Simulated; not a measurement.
## fcc Cu (1 1 0) on wurtzite AlN (1 1 0) (film strained to the substrate, started from cuts of the bulks and a machine-learned relaxation; slabs Al36N36 and Cu48, which can lie off the formulas)

A periodic stack without vacuum, fcc Cu (1 1 0) on wurtzite AlN (1 1 0) (film strained to the substrate, started from cuts of the bulks and a machine-learned relaxation; slabs Al36N36 and Cu48, which can lie off the formulas): substrate slab Al36N36, film Cu48, surface cells [[0, 2], [-1, 0]] and [[3, 0], [0, 2]], film strained by -2.2 and -0.4 %, outermost planes AlN/AlN and Cu/Cu as cut, which need not be the usual terminations and can put a slab off its formula.

The start was prepared with a machine-learned potential, and the result is one local minimum, with the in-plane cell held and forces under 0.04 eV/Å; the film can end far from its bulk form.

These are PBE (plane waves to 420 eV, PAW) values and carry that method's errors. Spin–orbit coupling is left out; the runs are not spin-polarised; PBE gaps are too small against experiment. Its k-point mesh 3×5×1, Fermi–Dirac width 0.05 eV.

- interface area = 54.4 Å²
- period = 25.33 Å
- heights between the nearest atoms of the two slabs at the two interfaces = 1.76 and 1.76 Å
- Al–Cu contacts across the interfaces within 1.22 times the sum of covalent radii = 16, mean 2.59 Å
- Cu–N contacts across the interfaces within 1.22 times the sum of covalent radii = 8, mean 2.06 Å
- hole barrier (PBE) = 1.83 eV
- electron barrier (PBE) = 2.20 eV

```xyz
120
Lattice="10.8435 0.0001 0.0084 0.0000 5.0180 -0.0445 1.8266 -1.0697 25.3371" Properties=species:S:1:pos:R:3 pbc="T T T"
Al    10.3848     2.5824     1.0100
Al     4.9088     2.5320     0.9223
Al     8.6146     0.0730     1.0407
Al     3.2438     0.0227     0.9353
N     10.3322     4.4068     0.9291
N      4.9818     4.3875     0.9342
N      8.6669     1.8968     0.9574
N      3.1709     1.8803     0.9493
Al     7.6818     2.5408     2.4118
Al     2.2763     2.5411     2.4425
Al     5.8749     0.0309     2.4710
Al     0.4698     0.0332     2.4244
N      7.6584     4.4425     2.4504
N      2.2658     4.4423     2.4146
N      5.8858     1.9317     2.4434
N      0.4926     1.9351     2.4621
Al     4.9782     2.5565     4.0103
Al    10.3948     2.5590     4.0185
Al     3.1697     0.0477     4.0288
Al     8.5980     0.0499     4.0429
N      4.9738     4.4692     4.0030
N     10.4065     4.4737     3.9871
N      3.1741     1.9606     4.0216
N      8.5865     1.9643     4.0105
Al     2.2664     2.5707     5.5731
Al     7.6872     2.5703     5.5742
Al     0.4591     0.0614     5.5890
Al     5.8795     0.0615     5.5998
N      2.2641     4.4849     5.5543
N      7.6891     4.4854     5.5610
N      0.4570     1.9765     5.5755
N      5.8820     1.9757     5.5808
Al    10.3960     2.5854     7.1431
Al     4.9754     2.5848     7.1405
Al     8.5912     0.0763     7.1658
Al     3.1681     0.0758     7.1603
N     10.3982     4.5000     7.1263
N      4.9756     4.4990     7.1236
N      8.5892     1.9909     7.1485
N      3.1678     1.9901     7.1432
Al     7.6846     2.5980     8.7113
Al     2.2640     2.5988     8.7013
Al     5.8772     0.0895     8.7273
Al    11.3001     0.0893     8.7349
N      7.6867     4.5130     8.6907
N      2.2617     4.5130     8.6864
N      5.8795     2.0037     8.7123
N     11.2982     2.0043     8.7139
Al     4.9734     2.6129    10.2711
Al    10.3896     2.6141    10.2664
Al     3.1652     0.1044    10.2912
Al     8.5928     0.1045    10.2900
N      4.9691     4.5255    10.2445
N     10.4014     4.5289    10.2650
N      3.1693     2.0170    10.2647
N      8.5812     2.0195    10.2868
Al     2.2690     2.6266    11.8314
Al     7.6732     2.6234    11.8747
Al    11.3056     0.1165    11.8985
Al     5.8677     0.1157    11.8570
N      2.2592     4.5279    11.8260
N      7.6504     4.5243    11.8028
N     11.3293     2.0173    11.8258
N      5.8768     2.0168    11.8513
Al    10.3697     2.6883    13.2674
Al     4.8996     2.6460    13.3628
Al     8.6003     0.1770    13.2970
Al     3.2354     0.1382    13.3830
N     10.3197     4.5133    13.3188
N      4.9739     4.5027    13.3180
N      8.6543     2.0017    13.3431
N      3.1607     1.9961    13.3379
Cu    11.3021     3.0621    16.5884
Cu    11.3268     0.6606    16.6417
Cu     4.0993     3.1198    16.5224
Cu     4.0576     0.6106    16.5532
Cu     7.6848     3.1647    16.6106
Cu     7.7020     0.5506    16.5826
Cu     2.1757    -0.6517    15.4802
Cu     2.2548     1.8898    15.1325
Cu     5.8945    -0.6205    15.1528
Cu     5.9810     1.8571    15.4561
Cu     9.6854    -0.6346    15.3602
Cu     9.3410     1.8731    15.3411
Cu    11.3172     0.6363    19.1974
Cu    11.3107     3.1297    19.1758
Cu     4.0788     0.6268    19.1841
Cu     4.0878     3.1368    19.1399
Cu     7.6913     0.6198    19.1691
Cu     7.6870     3.1439    19.1705
Cu     2.3033     1.8880    17.8266
Cu     2.2725    -0.6416    17.9375
Cu     5.8865     1.8649    17.9137
Cu     5.8613    -0.6268    17.8426
Cu     9.4708     1.8682    17.8645
Cu     9.5332    -0.6341    17.8870
Cu    11.3485     3.1537    21.7486
Cu    11.2776     0.6379    21.7721
Cu     4.0764     3.1470    21.6882
Cu     4.1133     0.6519    21.8077
Cu     7.6701     3.1644    21.7778
Cu     7.6925     0.6442    21.7089
Cu     2.2822    -0.6111    20.4764
Cu     2.2782     1.8803    20.4362
Cu     5.8818    -0.6184    20.4636
Cu     5.8888     1.8913    20.4632
Cu     9.5008    -0.6247    20.4629
Cu     9.4986     1.8996    20.4355
Cu    11.1275     0.6742    24.2994
Cu    11.4730     3.1828    24.2702
Cu     4.0774     0.6968    24.4985
Cu     3.9922     3.1683    24.1442
Cu     7.7975     0.6660    24.1644
Cu     7.7142     3.2095    24.4795
Cu     2.2687     1.8447    23.0351
Cu     2.2858    -0.5555    23.0302
Cu     5.9088     1.9135    23.0797
Cu     5.8756    -0.5989    23.0971
Cu     9.4946     1.9564    22.9875
Cu     9.5055    -0.6605    23.0522
```
